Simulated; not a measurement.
The reference is AgBr in the rock salt structure (space group Fm-3m, No. 225; a = 5.8409 Å). Axes: x, y, z lie along the cube axes.

Level of theory: PBE, PAW, 420 eV (no SOC).

It is then changed as follows: biaxial strain −0.22 %, plane normal [001], relaxed out of plane (Cartesian); in-plane vectors clamped, the third vector and the atoms free.

What happens to the out-of-plane strain and in-plane stress?

The out-of-plane strain comes out as +0.27 %; the mean in-plane stress (compression positive) is +0.1 GPa.

No phonon test of stability was made.
